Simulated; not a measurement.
A 2x2 cell of the 1x1 (110) surface of bcc W, relaxed from a rattled start

All values below come from PBE (plane waves to 420 eV, PAW).

Model: 16-atom slab, 6.6 Å thick at the start (thin: gaps and levels are the slab's own), 6x6x1 mesh, Fermi-Dirac 0.1 eV, dipole correction, 8 atoms held, the rest relaxed from a start rattled by up to 0.17 Å from their final sites (the energy released is mostly that of undoing the rattle); no spin, no spin-orbit, no U.

```json
{
  "work_function_of_the_top_face": "4.82 eV",
  "energy_released_by_relaxation": "0.70 eV",
  "energy_gained_against_the_symmetric_clean_supercell": "0.000 eV",
  "cost": "very roughly 11 core-minutes"
}
```
